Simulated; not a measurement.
Rock-salt LaN was calculated with PBEsol-D3(BJ) (plane waves, PAW).

Run with plane-wave cutoff 520 eV, 12×12×12 k mesh, Fermi–Dirac smearing 0.01 eV, scalar-relativistic PAW data made under PBE.

Cell (relaxed at this level):

Space group Fm-3m (No. 225); a = b = c = 5.2079 Å, α = β = γ = 90.00°

```
atom  site  symmetry       x       y       z
----  ----  --------  ------  ------  ------
La      4a      m-3m  0.0000  0.0000  0.0000
N       4b      m-3m  0.5000  0.5000  0.5000
```
(The calculation used a cell of 2 atoms; values per cell refer to that cell.)

Q: Estimate the bulk modulus that the calculation returns.

A: 
bulk modulus: 135 GPa

The run finds no gap.

Spin–orbit coupling is not included; it can open a gap where bands touch, and shift volumes and moduli.

Cost on a shared machine: around 26 core-seconds (rough).
